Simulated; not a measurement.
Starting geometry of a relaxation of a model of amorphous IGZO (In₉Ga₉Zn₉O₃₆), as a machine-learned potential (CHGNet) left it. It is a model cell: composition and starting density were chosen by hand, and all elements were melted together.

```xyz
63
Lattice="9.3158 0.0000 0.0000 0.0000 9.3158 0.0000 0.0000 0.0000 9.3158" Properties=species:S:1:pos:R:3 pbc="T T T"
In     1.8602     2.9998     5.5338
In     7.4368     3.1113     0.1936
In     4.6899     8.8504     7.7989
In     1.1836     4.5869     2.3931
In     4.8181     5.4728     0.4128
In     2.0265     7.5715     0.5093
In     3.7982     2.3926     0.9875
In     0.0944     7.3598     3.8854
In     8.1173     0.7956     6.7934
Ga     7.8301     2.3853     3.6014
Ga     8.3450     9.2942     1.1665
Ga     3.3462     6.5001     3.8022
Ga     4.2735     0.9900     4.3834
Ga     5.1502     8.7210     1.6019
Ga     1.4280     1.1290     8.5562
Ga     1.5656     4.2112     8.6002
Ga     1.3207     1.1504     2.9197
Ga     6.8999     5.5047     3.3000
Zn     8.2211     6.0873     0.3706
Zn     6.7371     6.8991     6.6296
Zn     5.0928     2.7495     7.1961
Zn     4.4836     3.9626     4.1748
Zn     6.7211     8.6973     3.9165
Zn     3.5248     5.8279     6.7203
Zn     1.9901     8.8967     6.0325
Zn     0.4103     6.3717     7.0805
Zn     7.9866     4.1386     6.3393
O      8.8913     1.0951     9.0229
O      4.9149     0.6756     0.3005
O      5.0144     6.5747     7.7617
O      3.9028     3.9142     6.1018
O      4.9376     5.6524     3.2467
O      0.6720     4.2409     6.7281
O      2.8687     4.4074     1.0332
O      3.1724     7.3011     5.4474
O      7.9296     5.7133     7.6104
O      6.7486     5.1257     1.2933
O      1.9058     6.9120     2.6552
O      0.4503     2.7435     3.5247
O      7.1948     6.9280     4.6182
O      7.1161     3.9277     4.4349
O      2.3761     1.0090     4.4654
O      7.4125     0.9959     4.7543
O      4.7483     8.7851     3.4439
O      2.4541     4.6529     4.0794
O      2.0985     1.0327     1.2534
O      0.0111     9.1897     2.8325
O      4.5596     1.0605     6.2298
O      7.1659     2.6819     7.3796
O      2.5132     2.6301     8.3790
O      6.7473     8.6913     7.3692
O      4.0629     7.3586     0.9428
O      0.0683     4.2141     0.4509
O      8.7617     5.7131     2.8245
O      0.2968     7.8850     5.8828
O      9.2585     7.7201     0.3577
O      7.5155     1.8410     1.8546
O      0.8605     1.3033     6.6319
O      2.4990     8.8966     8.0974
O      2.0448     6.0101     8.1887
O      6.9214     8.2816     1.8554
O      5.2541     3.4545     9.0929
O      4.5242     2.3457     3.1090
```

Method: PBE, scalar-relativistic without spin-orbit coupling (plane waves to 420 eV, PAW). Sampling: the zone centre alone; Fermi-Dirac width 0.02 eV; no spin polarisation. The cell is held.

Cut-offs for bonds: In-In 3.12 Å, In-Ga 2.90 Å, In-Zn 2.90 Å, In-O 2.88 Å, Ga-Ga 2.68 Å, Ga-Zn 2.68 Å, Ga-O 2.46 Å, Zn-Zn 2.68 Å, Zn-O 2.60 Å, O-O 1.58 Å. Two cations that share two anions don't count as bonded, nor two that share one unless they lie closer than In-In 3.04 Å, In-Ga 2.82 Å, In-Zn 2.82 Å, Ga-Ga 2.61 Å, Ga-Zn 2.61 Å, Zn-Zn 2.61 Å.

Problem. What does the relaxation do?

Solution. The energy falls by 7 meV/atom in 13 steps, and the largest force component goes from 0.24 to 0.010 eV/Å. Self-consistency was reached. Stress components of up to 4.0 GPa stay. Mean coordination at one set of cut-offs (metal atoms count anions alone where O, N, F or Cl are present): In 5.78 to 5.56, Ga 4.44 to 4.44, Zn 4.22 to 4.33, O 3.61 to 3.58.

Problem. Which 6 atoms move most, and how (Å, apart from the cell's own change and a common shift)?

Solution. 
```csv
atom,dx,dy,dz
Ga12,0.42,0.69,-0.07
Zn22,-0.39,0.19,-0.15
O38,0.24,0.32,0.14
O45,-0.32,-0.11,0.10
O35,0.24,0.20,0.10
In4,-0.09,-0.25,0.03
```
